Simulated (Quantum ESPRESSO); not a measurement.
# Quantum ESPRESSO run on AlCo2O4 (Fd-3m, 14 atoms in the cell): self-consistent single point

Method: PBEsol+U, PSlibrary PAW (PBE) pseudopotentials (plane waves; Quantum ESPRESSO).

This input was run:

```fortran
&CONTROL
 calculation = 'scf'
 prefix = 'al(coo2)2'
 outdir = './tmp'
 pseudo_dir = './'
 verbosity = 'high'
 tprnfor = .true.
 tstress = .true.
/
&SYSTEM
 ibrav = 2
 celldm(1) = 15.62812954
 nat = 14
 ntyp = 3
 ecutwfc = 55
 ecutrho = 330
 occupations = 'smearing'
 smearing = 'cold'
 degauss = 0.0099958
 nspin = 2
 starting_magnetization(2) = 0.333
 input_dft = 'pbesol'
/
&ELECTRONS
 conv_thr = 1.0e-11
 mixing_beta = 0.2
/
ATOMIC_SPECIES
Al    26.9815  Al.pbe-n-kjpaw_psl.1.0.0.UPF
Co    58.9332  Co.pbe-n-kjpaw_psl.1.0.0.UPF
O     15.9990  O.pbe-n-kjpaw_psl.0.1.UPF
ATOMIC_POSITIONS {crystal}
Al    0.25000000    0.25000000    0.25000000
Al    0.00000000    0.00000000    0.00000000
Co    0.62500000    0.62500000    0.12500000
Co    0.62500000    0.12500000    0.62500000
Co    0.62500000    0.62500000    0.62500000
Co    0.12500000    0.62500000    0.62500000
O     0.37599000    0.87203000    0.37599000
O     0.87401000    0.87401000    0.87401000
O     0.87203000    0.37599000    0.37599000
O     0.87401000    0.87401000    0.37797000
O     0.37599000    0.37599000    0.87203000
O     0.37797000    0.87401000    0.87401000
O     0.37599000    0.37599000    0.37599000
O     0.87401000    0.37797000    0.87401000
K_POINTS {automatic}
5 5 5  0 0 0
HUBBARD {ortho-atomic}
U Co-3d 3.32
```

Log, with long lists cut:

```
     file Al.pbe-n-kjpaw_psl.1.0.0.UPF: wavefunction(s)  3S 3P renormalized
     file Co.pbe-n-kjpaw_psl.1.0.0.UPF: wavefunction(s)  4S 3D renormalized
     file O.pbe-n-kjpaw_psl.0.1.UPF: wavefunction(s)  2P renormalized
     G-vector sticks info
     --------------------
     sticks:   dense  smooth     PW     G-vecs:    dense   smooth      PW
     Sum        2773    1843    517                96545    52393    7823

     bravais-lattice index     =            2
     lattice parameter (alat)  =      15.6281  a.u.
     unit-cell volume          =     954.2475 (a.u.)^3
     number of atoms/cell      =           14
     number of atomic types    =            3
     number of electrons       =        90.00
     number of Kohn-Sham states=           54
     kinetic-energy cutoff     =      55.0000  Ry
     charge density cutoff     =     330.0000  Ry
     scf convergence threshold =      1.0E-11
     mixing beta               =       0.2000
     number of iterations used =            8  plain     mixing
     Exchange-correlation= PBESOL
                           (   1   4  10   8   0   0   0)
     Hubbard projectors: ortho-atomic
     Hubbard parameters of DFT+U (Dudarev formulation) in eV:
     U(Co-3d) =  3.3200

     crystal axes: (cart. coord. in units of alat)
               a(1) = (  -0.500000   0.000000   0.500000 )
               a(2) = (   0.000000   0.500000   0.500000 )
               a(3) = (  -0.500000   0.500000   0.000000 )

     reciprocal axes: (cart. coord. in units 2 pi/alat)
               b(1) = ( -1.000000 -1.000000  1.000000 )
               b(2) = (  1.000000  1.000000  1.000000 )
               b(3) = ( -1.000000  1.000000 -1.000000 )

     ./Al.pbe-n-kjpaw_psl.1.0.0.UPF
     Pseudo is Projector augmented-wave + core cor, Zval =  3.0
     Shape of augmentation charge: PSQ
     Using radial grid of 1135 points,  6 beta functions with:
     Q(r) pseudized with 0 coefficients

   [... lines left out ...]
        k(    6) = (   0.6000000  -0.2000000   0.6000000), wk =   0.1920000
        k(    7) = (   0.4000000   0.0000000   0.4000000), wk =   0.0960000
        k(    8) = (   0.0000000   0.8000000   0.0000000), wk =   0.0480000
        k(    9) = (   0.8000000   0.0000000   0.8000000), wk =   0.0960000
        k(   10) = (   0.6000000  -0.2000000   1.0000000), wk =   0.1920000

     Dense  grid:    96545 G-vectors     FFT dimensions: (  64,  64,  64)

     Smooth grid:    52393 G-vectors     FFT dimensions: (  60,  60,  60)

     Initial potential from superposition of free atoms

     starting charge      89.9944, renormalised to      90.0000

     HUBBARD ENERGY =    0.5856  (Ry)

     STARTING HUBBARD OCCUPATIONS:

     =================== HUBBARD OCCUPATIONS ===================
     ------------------------ ATOM    3 ------------------------
     Tr[ns(  3)] (up, down, total) =   5.00000  2.00000  7.00000
     Atomic magnetic moment for atom   3 =   3.00000
     SPIN  1
     eigenvalues:
       1.000  1.000  1.000  1.000  1.000
     SPIN  2
     eigenvalues:
       0.400  0.400  0.400  0.400  0.400
   [... 3 blocks of this kind left out ...]

     Number of occupied Hubbard levels =   28.0000

     Atomic wfc used for Hubbard projectors are orthogonalized
     Self-consistent Calculation

     iteration #  1     ecut=    55.00 Ry     beta= 0.20
     Davidson diagonalization with overlap

---- Real-time Memory Report at c_bands before calling an iterative solver
           376 MiB given to the printing process from OS
           261 MiB allocation reported by mallinfo(arena+hblkhd)
------------------
     ethr =  1.00E-02,  avg # of iterations =  2.0

     =================== HUBBARD OCCUPATIONS ===================
     ------------------------ ATOM    3 ------------------------
     Tr[ns(  3)] (up, down, total) =   4.98288  1.81528  6.79816
     Atomic magnetic moment for atom   3 =   3.16760
     SPIN  1
     eigenvalues:
       0.996  0.996  0.997  0.998  0.998
     SPIN  2
     eigenvalues:
       0.141  0.141  0.484  0.484  0.566
   [... 3 blocks of this kind left out ...]

     Number of occupied Hubbard levels =   27.1926

     HUBBARD ENERGY =    0.4899  (Ry)

     total energy              =   -1044.55437001 Ry
     estimated scf accuracy    <       3.15884948 Ry

   [... lines left out ...]
     SPIN  2
     eigenvalues:
       0.174  0.174  0.391  0.391  0.983
   [... 3 blocks of this kind left out ...]

     Number of occupied Hubbard levels =   28.3977

     HUBBARD ENERGY =    0.3878  (Ry)

     Magnetic moment per site  (integrated on atomic sphere of radius R)
     atom   1 (R=0.090)  charge=  0.3725  magn=  0.0103
     atom   2 (R=0.090)  charge=  0.3725  magn=  0.0103
     atom   3 (R=0.103)  charge=  6.4489  magn=  2.7990
     atom   4 (R=0.103)  charge=  6.4489  magn=  2.7990
     atom   5 (R=0.103)  charge=  6.4489  magn=  2.7990
     atom   6 (R=0.103)  charge=  6.4489  magn=  2.7990
     atom   7 (R=0.090)  charge=  5.0134  magn=  0.2388
     atom   8 (R=0.090)  charge=  5.0134  magn=  0.2388
     atom   9 (R=0.090)  charge=  5.0134  magn=  0.2388
     atom  10 (R=0.090)  charge=  5.0134  magn=  0.2388
     atom  11 (R=0.090)  charge=  5.0134  magn=  0.2388
     atom  12 (R=0.090)  charge=  5.0134  magn=  0.2388
     atom  13 (R=0.090)  charge=  5.0134  magn=  0.2388
     atom  14 (R=0.090)  charge=  5.0134  magn=  0.2388
     End of self-consistent calculation

 ------ SPIN UP ------------

          k = 0.0000 0.0000 0.0000 (  6615 PWs)   bands (ev):

   -11.1647  -9.8593  -9.7223  -9.7223  -9.7223  -9.6954  -9.6954  -9.6954
    -0.1035   0.7401   0.7401   0.7401   1.3025   1.7859   1.7859   2.1189
     2.1189   2.1189   2.1740   2.1740   2.1740   2.7257   2.7257   2.7958
     2.7958   3.5746   3.5746   3.5746   3.8388   3.8388   3.8388   4.1785
     4.2189   4.2189   4.2189   4.7628   4.7628   4.7628   5.4125   5.4125
     5.4125   6.3231   6.3231   6.3231   7.2713   7.2713   7.2713   7.7014
     7.7014   7.9007   7.9007   7.9007  11.1428  14.2740

     occupation numbers
     1.0000   1.0000   1.0000   1.0000   1.0000   1.0000   1.0000   1.0000
     1.0000   1.0000   1.0000   1.0000   1.0000   1.0000   1.0000   1.0000
     1.0000   1.0000   1.0000   1.0000   1.0000   1.0000   1.0000   1.0000
     1.0000   1.0000   1.0000   1.0000   1.0000   1.0000   1.0000   1.0000
     1.0000   1.0000   1.0000   1.0000   1.0000   1.0000   1.0000   1.0000
     1.0000   1.0000   1.0000   1.0000   1.0000   1.0000   1.0000   1.0000
     1.0000   1.0000   1.0000   1.0000   0.0000   0.0000

          k =-0.2000 0.2000-0.2000 (  6567 PWs)   bands (ev):

   -11.0503  -9.9428  -9.8463  -9.7393  -9.7393  -9.6806  -9.6806  -9.6534
     0.1378   0.8958   0.9163   0.9163   1.3419   1.7832   1.7832   1.9426
     1.9426   2.0933   2.1085   2.1085   2.1930   2.7185   2.7185   2.8815
     2.8815   3.5746   3.5851   3.5851   3.6593   3.7570   3.8488   3.8488
     4.4262   4.4262   4.5463   4.6549   4.6549   4.7945   5.4260   5.4260
     5.5281   5.8440   6.3121   6.3121   6.9806   7.1414   7.1414   7.5411
     7.5411   7.7629   7.7629   7.7879  11.7926  14.5376

     occupation numbers
     1.0000   1.0000   1.0000   1.0000   1.0000   1.0000   1.0000   1.0000
     1.0000   1.0000   1.0000   1.0000   1.0000   1.0000   1.0000   1.0000
     1.0000   1.0000   1.0000   1.0000   1.0000   1.0000   1.0000   1.0000
     1.0000   1.0000   1.0000   1.0000   1.0000   1.0000   1.0000   1.0000
     1.0000   1.0000   1.0000   1.0000   1.0000   1.0000   1.0000   1.0000
   [... lines left out ...]
     the Fermi energy is     8.6077 ev
!    total energy              =   -1045.00304547 Ry
     total magnetization       =    14.00 Bohr mag/cell
     absolute magnetization    =    14.09 Bohr mag/cell
   [... lines left out ...]
     atom    2 type  1   force =     0.00000000   -0.00000000   -0.00000000
     atom    3 type  2   force =    -0.00000000    0.00000000   -0.00000000
     atom    4 type  2   force =    -0.00000000   -0.00000000    0.00000000
     atom    5 type  2   force =    -0.00000000   -0.00000000    0.00000000
     atom    6 type  2   force =     0.00000000    0.00000000   -0.00000000
     atom    7 type  3   force =    -0.00598005   -0.00598005   -0.00598005
     atom    8 type  3   force =     0.00598005   -0.00598005   -0.00598005
     atom    9 type  3   force =     0.00598005    0.00598005   -0.00598005
     atom   10 type  3   force =    -0.00598005    0.00598005   -0.00598005
     atom   11 type  3   force =     0.00598005   -0.00598005    0.00598005
     atom   12 type  3   force =    -0.00598005   -0.00598005    0.00598005
     atom   13 type  3   force =    -0.00598005    0.00598005    0.00598005
     atom   14 type  3   force =     0.00598005    0.00598005    0.00598005

     Total force =     0.029296     Total SCF correction =     0.000001

          total   stress  (Ry/bohr**3)                   (kbar)     P=      -60.84
  -0.00041361  -0.00000000  -0.00000000          -60.84       -0.00       -0.00
  -0.00000000  -0.00041361   0.00000000           -0.00      -60.84        0.00
  -0.00000000   0.00000000  -0.00041361           -0.00        0.00      -60.84

   JOB DONE.
```

The run converged in 25 iterations.

The starting cell comes from a database of computed structures (which also holds hypothetical and non-ambient phases and stackings), without a prior relaxation at this level. Here Al fills the tetrahedral sites and Co all the octahedral ones, a hypothetical arrangement: in the real spinel of this composition Co(II) sits mainly on the tetrahedral sites. The state is ferromagnetic with high-spin Co, and symmetry keeps all four Co equivalent, so Co(II) and Co(III) can't separate. Low-spin Co(III), which is usual on octahedral sites in oxides, and other magnetic orders were not tried, so this need not be the ground state. With U or open f shells several self-consistent states can exist. With a pressure of about -6 GPa the cell is away from its equilibrium volume at this level.

Cost on one core of a shared machine: roughly 10 min.
